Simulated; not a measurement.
A set of cells, compared by their Bader charge of metal.

Cell A: BeO (wurtzite, P6₃mc), 4 atoms in the cell, k-point mesh 18×18×8 on the run's own vectors.
```cif
data_Be2O2
_chemical_formula_sum 'Be2 O2'
_space_group_name_H-M_alt 'P63mc'
_space_group_IT_number 186
_space_group_name_Hall 'P 6c -2c'
_cell_length_a 2.71176
_cell_length_b 2.71176
_cell_length_c 4.40447
_cell_angle_alpha 90.000
_cell_angle_beta 90.000
_cell_angle_gamma 120.000
loop_
_atom_site_label
_atom_site_type_symbol
_atom_site_symmetry_multiplicity
_atom_site_Wyckoff_symbol
_atom_site_fract_x
_atom_site_fract_y
_atom_site_fract_z
_atom_site_occupancy
Be1 Be 2 b 0.66667 0.33333 0.49986 1
O1 O 2 b 0.33333 0.66667 0.37764 1
```

Cell B: ZnO (wurtzite, P6₃mc), 4 atoms in the cell, k-point mesh 12×12×8 on the run's own vectors.
```yaml
crystal:
  lattice:
    - [3.27936, 0.00000, 0.00000]
    - [-1.63968, 2.84001, 0.00000]
    - [0.00000, 0.00000, 5.29357]
  atoms:
    - { symbol: Zn, position: [0.66667, 0.33333, 0.50061] }
    - { symbol: Zn, position: [0.33333, 0.66667, 0.00061] }
    - { symbol: O, position: [0.66667, 0.33333, 0.87970] }
    - { symbol: O, position: [0.33333, 0.66667, 0.37970] }
```

All numbers come from an electronic-structure code, plane waves with PAW, the program's default PAW set, cutoff 420 eV, 500 eV for r2SCAN. The structures are at rest with PBE; other levels are single points on them. HSE06 runs on coarser k-point meshes. Neutral cells; Fermi-Dirac smearing of at most 0.05 eV in the solids, energies taken to zero width. The lattices are those relaxed with PBE, so at other levels the solids can be strained, which adds to the spread. A dispersion term ran beside these levels; it doesn't touch the electrons. Electrons of density maxima off the nuclei are shared among the atoms. Mean over the atoms, with the range where they differ; positive means electrons lost.

Task: Predict the Bader charge of metal (e) of each cell with PBE.

Result: 
| cell | PBE |
|---|---|
| A | 1.73 |
| B | 1.21 |

With PBE the value of A exceeds that of B by 0.52 e.

Task: And at the other levels?

Result: 
| cell | r2SCAN | HSE06 |
|---|---|---|
| A | 1.76 | 1.75 |
| B | 1.28 | 1.30 |

With r2SCAN the value of A exceeds that of B by 0.48 e. With HSE06 the value of A exceeds that of B by 0.45 e.
